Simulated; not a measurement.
Run on CuGaSe2 (P1, 8 atoms in the cell): relaxation of the atoms.

Level of theory: PBE, PAW files (plane waves).

The change in words: atoms moved at random; relax: default → atoms; relax.f_tol: default → 0.03 eV/Å. Reference geometry:
```
CuGaSe2
1.0
   -2.80500     2.80500     5.51000
    2.80500    -2.80500     5.51000
    2.80500     2.80500    -5.51000
Ga Cu Se
2 2 4
Direct
  0.49680   0.49670   0.99099
  0.25571   0.74883   0.50154
  0.00104   0.00105   0.00375
  0.74742   0.24920   0.49827
  0.87714   0.87246   0.50211
  0.12465   0.62275   0.99489
  0.37436   0.38162   0.50417
  0.62287   0.12739   0.00428
```

Reference input (self-consistent single point, DFT, PBE, plane waves, PAW files): basis.ecutwfc = 420 eV; kpoints.mp_grid.grid = 3 3 4; hamiltonian.xc = pbe; hamiltonian.pseudopotentials = {kind: paw} (the program's default PAW files); scf.occupations.method = gaussian; scf.occupations.width = 0.05 eV. This run's input differs from it in these lines:

Input:
```diff
@@ -7,10 +7,10 @@
   atoms:
-    - { symbol: Ga, position: [0.496805, 0.496698, -0.009005] }
-    - { symbol: Ga, position: [0.255712, 0.748831, 0.501542] }
-    - { symbol: Cu, position: [0.001038, 0.001049, 0.003750] }
-    - { symbol: Cu, position: [0.747418, 0.249203, 0.498266] }
-    - { symbol: Se, position: [0.877144, 0.872459, 0.502106] }
-    - { symbol: Se, position: [0.124645, 0.622751, -0.005112] }
-    - { symbol: Se, position: [0.374362, 0.381621, 0.504173] }
-    - { symbol: Se, position: [0.622875, 0.127388, 0.004280] }
+    - { symbol: Ga, position: [0.485234, 0.492899, -0.017364] }
+    - { symbol: Ga, position: [0.256552, 0.746195, 0.488168] }
+    - { symbol: Cu, position: [0.006268, -0.000490, 0.010042] }
+    - { symbol: Cu, position: [0.747440, 0.234894, 0.491335] }
+    - { symbol: Se, position: [0.868159, 0.877482, 0.501803] }
+    - { symbol: Se, position: [0.127226, 0.614309, -0.007264] }
+    - { symbol: Se, position: [0.381390, 0.400135, 0.519202] }
+    - { symbol: Se, position: [0.627730, 0.134575, 0.014079] }
 basis:
@@ -24,2 +24,4 @@
   occupations: { method: gaussian, width: 0.05 }
+relax:
+  f_tol: 0.03
 output:
```

Log, with long lists cut:

```
   [... SCF lines of the steps left out ...]
relax step   1: F+E_penalty+E_count = -42696.22558136 eV  Δ(F+E_penalty+E_count) = +0.000e0 eV  max|allowed force component| = 1.432e0 eV/Å  Δτ_max = 0.0000 Å  (10 SCF iters, dr2 threshold 2.25e-5 eV, accepted)
relax step   2: F+E_penalty+E_count = -42696.47325042 eV  Δ(F+E_penalty+E_count) = -2.477e-1 eV  max|allowed force component| = 4.353e-1 eV/Å  Δτ_max = 0.1098 Å  (8 SCF iters, dr2 threshold 1.00e-4 eV, accepted)
relax step   3: F+E_penalty+E_count = -42696.50159138 eV  Δ(F+E_penalty+E_count) = -2.834e-2 eV  max|allowed force component| = 1.501e-2 eV/Å  Δτ_max = 0.0650 Å  (7 SCF iters, dr2 threshold 1.18e-5 eV, accepted)
relax step   4: F+E_penalty+E_count = -42696.50159254 eV  Δ(F+E_penalty+E_count) = -1.164e-6 eV  max|allowed force component| = 1.457e-2 eV/Å  Δτ_max = 0.0000 Å  (5 SCF iters, accepted)
Stability not checked: this state was not tested for a lower state beside it, because too few of the mixer's solves of this state at the end of the SCF gave a …
Free energy (F): -42696.501593 eV
Internal energy: -42696.501464 eV  (E = F + TS)
E sigma→0 (E₀):  -42696.501528 eV
Entropy (-TS):   -0.000128 eV (-0.016 meV/atom)
Fermi energy:    8.717557 eV
--- Forces (eV/Å), atoms counted from 1 ---
  atom   1  Ga    -0.00768124     0.01456165    -0.00725069
  atom   2  Ga     0.01123194    -0.00284247    -0.00416023
  atom   3  Cu    -0.00141382    -0.00669379    -0.00052429
  atom   4  Cu     0.00774489     0.00258063     0.00015075
  atom   5  Se    -0.00087430    -0.01064696     0.00622403
   [... lines left out ...]
    - { symbol: Se, position: [0.875882593639969, 0.8812884921686679, 0.5076927072843964] }
    - { symbol: Se, position: [0.11747120153972751, 0.6247360063280893, -0.007464988662989086] }
    - { symbol: Se, position: [0.3758324085799962, 0.3687388203997394, 0.49406599621441805] }
    - { symbol: Se, position: [0.6307106145824313, 0.1254277789704295, 0.00571201881013822] }
```

The run converged. 

Summary of the result:
- Free energy E − TS (on the zero of these files) = -42696.5016 eV
- Pressure = 2.88 GPa
- Largest force (vector length) = 0.018 eV/Å
- Relaxation steps = 4

The starting cell has typed, rounded lattice constants, without a prior relaxation at this level. Its atoms were displaced at random from the sites of space group no. 122. For this run, on top of that: atoms moved at random. Spin polarisation is off. The program's pressure includes its estimate of the finite-basis (Pulay) stress. A gap is left out here, as mesh or smearing make it unsure.

Cost on one core of a shared machine: roughly 50 s.
